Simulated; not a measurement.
Partial pair distribution functions of a relaxed model of amorphous carbon (C192), broadened by 0.06 Å; density 2.28 g/cm³. All values below come from PBE-D3(BJ), scalar-relativistic without spin-orbit coupling (plane waves to 420 eV, PAW).

It comes from a melt-quench run on a machine-learned potential (CHGNet), relaxed afterwards by DFT. The hot cell started wider than the set density and was brought back towards it in steps. It is the lowest in DFT energy of 4 quenches. It is a model cell: composition and starting density were chosen by hand, and all elements were melted together. The geometry includes D3(BJ) dispersion. Its density started from a set value of 3.10 and ended at 2.28 g/cm³. The quench (nominally 770 K/ps over its main leg) was far faster than any real one, so the model tends to hold more defects than a real film. Values belong to this one cell and scatter from quench to quench. Volume and shape were free in the relaxation.

| r (Å) | g C-C |
|---|---|
| 1.15 | 0.02 |
| 1.25 | 0.25 |
| 1.35 | 2.64 |
| 1.45 | 4.68 |
| 1.55 | 2.16 |
| 1.65 | 0.38 |
| 1.75 | 0.03 |
| 1.85 | 0.00 |
| 1.95 | 0.00 |
| 2.05 | 0.02 |
| 2.15 | 0.12 |
| 2.25 | 0.50 |
| 2.35 | 1.44 |
| 2.45 | 2.17 |
| 2.55 | 1.83 |
| 2.65 | 1.16 |
| 2.75 | 0.86 |
| 2.85 | 0.84 |
| 2.95 | 0.74 |
| 3.05 | 0.76 |
| 3.15 | 0.81 |
| 3.25 | 0.76 |
| 3.35 | 0.73 |
| 3.45 | 0.80 |
| 3.55 | 1.00 |
| 3.65 | 1.22 |
| 3.75 | 1.29 |
| 3.85 | 1.18 |
| 3.95 | 1.03 |
| 4.05 | 0.95 |
| 4.15 | 0.91 |
| 4.25 | 0.96 |
| 4.35 | 0.98 |
| 4.45 | 1.05 |
| 4.55 | 1.08 |
| 4.65 | 1.11 |
| 4.75 | 1.15 |
| 4.85 | 1.18 |
| 4.95 | 1.14 |
| 5.05 | 1.03 |
| 5.15 | 0.97 |
| 5.25 | 0.96 |
| 5.35 | 0.96 |
| 5.45 | 0.93 |
| 5.55 | 0.92 |
| 5.65 | 0.93 |
| 5.75 | 0.97 |
| 5.85 | 0.96 |
| 5.95 | 1.03 |

Within 1.78 Å each C has 3.08 C neighbours on average.
